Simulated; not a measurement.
Starting structure for a constructed model of the (000-1) surface of 4H silicon carbide, C-terminated, (√3x√3)R30° Ag adatom at T4 (bottom of the slab: 3 H on 3 bottom sites).

```xyz
28
Lattice="4.6411 2.6796 0.0000 -4.6411 2.6796 0.0000 0.0000 0.0000 28.0000" Properties=species:S:1:pos:R:3 pbc="T T T"
Si    -1.5470     0.8932     9.6112
Si     1.5470     0.8932     9.6112
Si     0.0000     3.5727     9.6112
C      0.0000     0.0000    10.2454
C     -1.5470     2.6796    10.2454
C      1.5470     2.6796    10.2454
Si     0.0000     0.0000    12.1441
Si    -1.5470     2.6796    12.1441
Si     1.5470     2.6796    12.1441
C     -3.0941     1.7864    12.7712
C      0.0000     1.7864    12.7712
C      3.0941     1.7864    12.7712
Si    -3.0941     1.7864    14.6759
Si     0.0000     1.7864    14.6759
Si     3.0941     1.7864    14.6759
C      0.0000     0.0000    15.3100
C     -1.5470     2.6796    15.3100
C      1.5470     2.6796    15.3100
Si     0.0000     0.0000    17.2088
Si    -1.5470     2.6796    17.2088
Si     1.5470     2.6796    17.2088
C     -1.5470     0.8932    17.8359
C      1.5470     0.8932    17.8359
C      0.0000     3.5727    17.8359
H     -1.5470     0.8932     8.1312
H      1.5470     0.8932     8.1312
H      0.0000     3.5727     8.1312
Ag     0.0000     0.0000    19.8688
```

The numbers are results of PBE (plane waves to 420 eV, PAW), not measurements.

Slab: 28 atoms, 11.7 Å thick at the start with caps and adatoms (thin: gaps and levels are the slab's own); k 6x6x1, smearing 0.025 eV, dipole-corrected; 6 atoms held, the rest relaxed; held to the start's symmetry, so lower structures may exist; no spin (no spin-polarised run to compare, though such a face may carry moments), no spin-orbit, no U. Held atoms (counted from 1): 1, 2, 3, 4, 5, 6.

Problem. Which atoms move most when this structure relaxes, how far, and what energy is gained?

Solution. the energy falls by 0.73 eV. In PBE it lies 0.04 eV a 1x1 cell over the lowest computed structure of the same composition ((√3x√3)R30° Ag adatom at H3). Moves over a fifth of the largest (Å, atoms counted from 1):

| atom | Δx | Δy | Δz |
|---|---|---|---|
| Ag28 | 0.00 | 0.00 | -0.33 |
| Si19 | 0.00 | 0.00 | -0.16 |
| Si20 | 0.00 | 0.00 | 0.15 |
| Si21 | 0.00 | 0.00 | 0.15 |
| C16 | 0.00 | 0.00 | -0.11 |
| C22 | 0.05 | -0.03 | -0.08 |
| C23 | -0.05 | -0.03 | -0.08 |
| C24 | 0.00 | 0.06 | -0.08 |

Path of the relaxation:

| step | E − E_final (eV) |
|---|---|
| 1 | 0.732 |
| 2 | 0.226 |
| 3 | 0.028 |
| 4 | 0.011 |
| 5 | 0.000 |
| 6 | 0.000 |
